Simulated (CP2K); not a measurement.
A user runs CP2K on CsZn4As3 (P1, 8 atoms in the cell) and asks whether the run is sound. The aim is a self-consistent single point with DFT LDA (Pade form), GPW, DZVP-MOLOPT-SR-GTH basis, GTH-PADE potentials (GTH_POTENTIALS).

Cell that was meant: a = 4.1789 Å, b = 4.1789 Å, c = 10.5710 Å, α = 90.00°, β = 90.00°, γ = 90.00°.

Part of the input:

```
    &END QS
    &MGRID
      CUTOFF 600
      REL_CUTOFF 10
      NGRIDS 5
    &END MGRID
    &SCF
```

The program printed (abridged):

```
 GLOBAL| Method name                                                        CP2K
   [... lines left out ...]
                           72                72.000                        1.000

 Number of electrons:                                                         72
 Number of occupied orbitals:                                                 36
 Number of molecular orbitals:                                                48

 Number of orbital functions:                                                153
 Number of independent orbital functions:                                    153
 SCF WAVEFUNCTION OPTIMIZATION

  Step     Update method      Time    Convergence         Total energy    Change
     1 NoMix/Diag. 0.20E+00      -     4.96371913      -281.9108358949 -2.82E+02
     2 Broy./Diag. 0.20E+00      -     0.12741356      -282.9162529190 -1.01E+00
     3 Broy./Diag. 0.20E+00      -     0.21165258      -281.8265716528  1.09E+00
     4 Broy./Diag. 0.20E+00      -     0.11406658      -281.2971565751  5.29E-01
     5 Broy./Diag. 0.20E+00      -     0.19750634      -281.3666418577 -6.95E-02
     6 Broy./Diag. 0.20E+00      -     0.04815209      -281.3845945844 -1.80E-02
   [... 8 lines left out ...]
    15 Broy./Diag. 0.20E+00      -     0.00000216      -281.3339225220 -9.86E-06
    16 Broy./Diag. 0.20E+00      -     0.00000212      -281.3339267583 -4.24E-06
    17 Broy./Diag. 0.20E+00      -     0.00000437      -281.3339261231  6.35E-07
    18 Broy./Diag. 0.20E+00      -     0.00000018      -281.3339255962  5.27E-07
  *** SCF run converged in    18 steps ***

  Overlap energy of the core charge distribution:               0.00000000974915
  Self energy of the core charge distribution:               -401.60214417129600
  Core Hamiltonian energy:                                    118.21512265535326
  Hartree energy:                                              45.12176068511462
  Exchange-correlation energy:                                -43.06853183618380
  Smearing free energy correction:                             -0.00013293900728
  Fermi energy:                                                 0.17400612707448

  Total energy:                                              -281.33392559619546

                     Mulliken Population Analysis

   [... lines left out ...]
 STRESS|                        x                   y                   z
 STRESS|      x        6.91950625925E+04   4.43927969443E+02   3.25800607718E+03
 STRESS|      y        4.43927969443E+02   7.70359251105E+04  -8.31311032452E+01
 STRESS|      z        3.25800607718E+03  -8.31311032452E+01  -3.53664721823E+04
 STRESS| 1/3 Trace                                             3.69548385069E+04
```

Task: Can these results be used? Check the input.

Result: The run is not sound. The fault is a REL_CUTOFF that is too low. It decides which of the grids each product of Gaussians is mapped onto, and at 10 Ry products land on grids too coarse to resolve them, however fine the finest grid (CUTOFF) is. To fix it, raise REL_CUTOFF; CUTOFF can stay as it is. The run converged in 18 iterations without an error; against the sound input the free energy goes down by 224 meV/atom, the pressure goes from -2.42 to 3.70 GPa and the largest force goes from 0.529 to 5.387 eV/Å.

The sound input it was made from differs as follows (other fixes are possible):
```diff
-      REL_CUTOFF 10
+      REL_CUTOFF 50
```

With that input, the run converged in 16 iterations: free energy E − TS -7653.6964 eV; Fermi level (on the code's own zero) 4.73 eV; pressure -2.42 GPa; largest force (vector length) 0.529 eV/Å (DFT LDA (Pade form), GPW, DZVP-MOLOPT-SR-GTH basis, GTH-PADE potentials (GTH_POTENTIALS)).

On the sound input: the starting cell comes from a database of published, mostly measured structures (it also holds non-ambient and calculated ones), without a prior relaxation at this level. Its atoms were displaced at random from the sites of space group no. 123. Values carry the incompleteness of an atom-centred basis. The run gives no clean gap (levels at the Fermi energy touch, overlap or are partly filled at this smearing), which alone does not show that the compound is a metal. Without a gap this mesh is coarse (it stands for a supercell whose shortest vector is 13 Å).
